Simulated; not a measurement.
Consider MoTe2 (space group P6_3/mmc, No. 194; a = 3.4967 Å, c = 13.6973 Å; layered, stacked along the Cartesian z axis).

Level of theory: PBE-D3(BJ) (plane waves to 420 eV, PAW, no spin-orbit coupling), earlier PAW set.

Base values:

The gap character is indirect, Γ → k = (0.200, 0.200, 0) in the run's primitive reciprocal basis. The gap between the host's bands comes out as 0.60 eV.

It is then changed as follows: 0.435 holes added to each cell, a density of 3.0×10^21 cm⁻³, with a uniform compensating background at fixed cell and a 300 K Fermi–Dirac width.

Question: How does this affect the Fermi level from band edge?

Answer: The Fermi level relative to the doped band's edge (positive inside the band; to 0.05 eV) comes out as +0.25 eV.

Question: Predict the new gap character.

Answer: The gap character goes from indirect, Γ → k = (0.200, 0.200, 0) in the run's primitive reciprocal basis to indirect, K–Γ (81 % along) → k = (0.200, 0.200, 0) in the run's primitive reciprocal basis.

Question: Estimate the effect on the gap between the host's bands.

Answer: The gap between the host's bands hardly moves (0.60 eV against 0.59 eV).

Carriers are added with a uniform compensating background; total energy and stress of such cells depend on the potential's zero and are not compared; many-body gap narrowing is missing at this level. With Te present, leaving out spin-orbit coupling can change the band edges. Stability against distortions was not tested. The D3 term's C6 switches between coordination references near this geometry, which can add small steps to energies.

The program is a first-principles code.
